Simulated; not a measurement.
The parent structure is TiC in the rock salt structure (space group Fm-3m, No. 225; a = 4.261 Å; relaxed with 0.1 eV smearing). Axes: x, y, z lie along the cube axes.

Level of theory: plane-wave PAW DFT at the LDA level (unnamed code 420 eV), without spin-orbit coupling.

For the base:

```
Property                        Result
-----------------------------  -------
Shortest interatomic distance  2.130 Å
Pressure                       0.0 GPa
```

Perturbation: uniaxial strain ε_zz = +1.00 %, all other strain components held at zero; the atoms relax in the strained cell.

### Question
What happens to the pressure?

### Answer
The pressure (mean of the normal stresses, compression positive) goes from zero to -2.7 GPa.

No phonon test of stability was made. All final runs are without spin polarisation.
